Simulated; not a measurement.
# AgCl: pressure series

The reference is AgCl in the rock salt structure (space group Fm-3m, No. 225; a = 5.545 Å).

Cell and atoms are relaxed at each pressure.

The values are results of r2SCAN, no spin-orbit coupling, not measurements.

```csv
change,smallest direct gap,shortest interatomic distance
base,3.57 eV,277.3 pm
pressure −2 GPa,3.42 eV,281.4 pm
pressure −1 GPa,3.50 eV,279.2 pm
pressure 1.8 GPa,3.69 eV,274.3 pm
pressure 4.2 GPa,3.84 eV,270.9 pm
pressure 9 GPa,4.09 eV,265.7 pm
pressure 18 GPa,4.08 eV,258.7 pm
pressure 30 GPa,3.77 eV,252.1 pm
pressure 45 GPa,(withheld),(withheld)
pressure 60 GPa,3.16 eV,241.7 pm
```

Question: Fill in the withheld entries from the trend.

Answer: 
- pressure 45 GPa, smallest direct gap: 3.45 eV
- pressure 45 GPa, shortest interatomic distance: 246.2 pm

Load acts through the strain it causes; cell and atoms are relaxed under it. Whether these cells are dynamically stable was not tested. Competing high-pressure phases were not computed.
